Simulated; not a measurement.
Start of a relaxation of (PbTe)7/(NaI)7 rock salt (110) superlattice on PbTe:

```yaml
crystal:
  lattice:
    - [4.64529, 0.00000, 0.00000]
    - [0.00000, 6.56870, 0.00000]
    - [0.00000, 0.00000, 32.39062]
  atoms:
    - { symbol: Pb, position: [0.00000, 0.00000, 0.00000] }
    - { symbol: Te, position: [0.00000, 0.50000, 0.00000] }
    - { symbol: Pb, position: [0.50000, 0.50000, 0.07171] }
    - { symbol: Te, position: [0.50000, 0.00000, 0.07171] }
    - { symbol: Pb, position: [0.00000, 0.00000, 0.14341] }
    - { symbol: Te, position: [0.00000, 0.50000, 0.14341] }
    - { symbol: Pb, position: [0.50000, 0.50000, 0.21512] }
    - { symbol: Te, position: [0.50000, 0.00000, 0.21512] }
    - { symbol: Pb, position: [0.00000, 0.00000, 0.28683] }
    - { symbol: Te, position: [0.00000, 0.50000, 0.28683] }
    - { symbol: Pb, position: [0.50000, 0.50000, 0.35854] }
    - { symbol: Te, position: [0.50000, 0.00000, 0.35854] }
    - { symbol: Pb, position: [0.00000, 0.00000, 0.43024] }
    - { symbol: Te, position: [0.00000, 0.50000, 0.43024] }
    - { symbol: Na, position: [0.50000, 0.50000, 0.50167] }
    - { symbol: I, position: [0.50000, 0.00000, 0.50167] }
    - { symbol: Na, position: [0.00000, 0.00000, 0.57282] }
    - { symbol: I, position: [0.00000, 0.50000, 0.57282] }
    - { symbol: Na, position: [0.50000, 0.50000, 0.64397] }
    - { symbol: I, position: [0.50000, 0.00000, 0.64397] }
    - { symbol: Na, position: [0.00000, 0.00000, 0.71512] }
    - { symbol: I, position: [0.00000, 0.50000, 0.71512] }
    - { symbol: Na, position: [0.50000, 0.50000, 0.78627] }
    - { symbol: I, position: [0.50000, 0.00000, 0.78627] }
    - { symbol: Na, position: [0.00000, 0.00000, 0.85742] }
    - { symbol: I, position: [0.00000, 0.50000, 0.85742] }
    - { symbol: Na, position: [0.50000, 0.50000, 0.92857] }
    - { symbol: I, position: [0.50000, 0.00000, 0.92857] }
```

These are PBE (plane waves to 420 eV, PAW) values and carry that method's errors. Scalar-relativistic, without spin–orbit coupling. Its k-point mesh 7×5×1, Fermi–Dirac width 0.01 eV.

Held fixed: cell quantities a, b, angles; free forces relaxed under 0.02 eV/Å.

Q: What does it relax into, and how much energy is released?

A: The energy falls by 0.206 eV, and the end has space group Pmmm, which the start had and the run cannot lower.

```yaml
crystal:
  lattice:
    - [4.64529, 0.00000, 0.00000]
    - [0.00000, 6.56870, 0.00000]
    - [0.00000, 0.00000, 32.55962]
  atoms:
    - { symbol: Pb, position: [0.00000, 0.00000, 0.00550] }
    - { symbol: Te, position: [0.00000, 0.50000, 0.00057] }
    - { symbol: Pb, position: [0.50000, 0.50000, 0.06884] }
    - { symbol: Te, position: [0.50000, 0.00000, 0.07202] }
    - { symbol: Pb, position: [0.00000, 0.00000, 0.14536] }
    - { symbol: Te, position: [0.00000, 0.50000, 0.14381] }
    - { symbol: Pb, position: [0.50000, 0.50000, 0.21512] }
    - { symbol: Te, position: [0.50000, 0.00000, 0.21512] }
    - { symbol: Pb, position: [0.00000, 0.00000, 0.28488] }
    - { symbol: Te, position: [0.00000, 0.50000, 0.28643] }
    - { symbol: Pb, position: [0.50000, 0.50000, 0.36140] }
    - { symbol: Te, position: [0.50000, 0.00000, 0.35822] }
    - { symbol: Pb, position: [0.00000, 0.00000, 0.42475] }
    - { symbol: Te, position: [0.00000, 0.50000, 0.42968] }
    - { symbol: Na, position: [0.50000, 0.50000, 0.50099] }
    - { symbol: I, position: [0.50000, 0.00000, 0.50463] }
    - { symbol: Na, position: [0.00000, 0.00000, 0.57523] }
    - { symbol: I, position: [0.00000, 0.50000, 0.57355] }
    - { symbol: Na, position: [0.50000, 0.50000, 0.64412] }
    - { symbol: I, position: [0.50000, 0.00000, 0.64480] }
    - { symbol: Na, position: [0.00000, 0.00000, 0.71512] }
    - { symbol: I, position: [0.00000, 0.50000, 0.71512] }
    - { symbol: Na, position: [0.50000, 0.50000, 0.78612] }
    - { symbol: I, position: [0.50000, 0.00000, 0.78544] }
    - { symbol: Na, position: [0.00000, 0.00000, 0.85501] }
    - { symbol: I, position: [0.00000, 0.50000, 0.85670] }
    - { symbol: Na, position: [0.50000, 0.50000, 0.92925] }
    - { symbol: I, position: [0.50000, 0.00000, 0.92562] }
```
